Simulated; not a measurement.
Starting structure for a constructed model of the (0001) surface of hcp Ti, p(2x2) layer of Te, one a cell, on the site that continues the host's stacking (bottom of the slab: a bare face, its two planes held).

```
CELL_PARAMETERS angstrom
      5.87727     0.00000     0.00000
     -2.93864     5.08987     0.00000
      0.00000     0.00000    30.50000
ATOMIC_POSITIONS crystal
  Ti 0.33333 0.16667 0.26683
  Ti 0.33333 0.66667 0.26683
  Ti 0.83333 0.16667 0.26683
  Ti 0.83333 0.66667 0.26683
  Ti 0.16667 0.33333 0.34309
  Ti 0.16667 0.83333 0.34309
  Ti 0.66667 0.33333 0.34309
  Ti 0.66667 0.83333 0.34309
  Ti 0.33333 0.16667 0.41934
  Ti 0.33333 0.66667 0.41934
  Ti 0.83333 0.16667 0.41934
  Ti 0.83333 0.66667 0.41934
  Ti 0.16667 0.33333 0.49559
  Ti 0.16667 0.83333 0.49559
  Ti 0.66667 0.33333 0.49559
  Ti 0.66667 0.83333 0.49559
  Ti 0.33333 0.16667 0.57185
  Ti 0.33333 0.66667 0.57185
  Ti 0.83333 0.16667 0.57185
  Ti 0.83333 0.66667 0.57185
  Ti 0.16667 0.33333 0.64810
  Ti 0.16667 0.83333 0.64810
  Ti 0.66667 0.33333 0.64810
  Ti 0.66667 0.83333 0.64810
  Te 0.33333 0.16667 0.73317
```

The numbers are results of PBE (plane waves to 420 eV, PAW), not measurements.

Set-up: 25 atoms, 14.2 Å thick at the start; mesh 8x8x1; 0.1 eV smearing; dipole correction on; 8 atoms held, the rest relaxed; start symmetry kept, larger cells not searched; no spin, no spin-orbit, no U. Held atoms (counted from 1): 1, 2, 3, 4, 5, 6, 7, 8.

Task: Which atoms move most when this structure relaxes, how far, and what energy is gained?

Result: the energy falls by 0.67 eV. It is one candidate, not shown to be the stable structure of the face. Moves over a fifth of the largest (Å, atoms counted from 1):

```csv
atom,Δx,Δy,Δz
Te25,0.00,0.00,-0.45
Ti17,0.00,0.00,0.09
```

Path of the relaxation:

```json
[
 {"step": "1", "E − E_final (eV)": "0.667", "largest force component (eV/Å)": "2.469"},
 {"step": "2", "E − E_final (eV)": "0.204", "largest force component (eV/Å)": "1.516"},
 {"step": "3", "E − E_final (eV)": "0.023", "largest force component (eV/Å)": "0.189"},
 {"step": "4", "E − E_final (eV)": "0.008", "largest force component (eV/Å)": "0.120"},
 {"step": "5", "E − E_final (eV)": "0.000", "largest force component (eV/Å)": "0.016"},
 {"step": "6", "E − E_final (eV)": "0.000", "largest force component (eV/Å)": "0.016"}
]
```
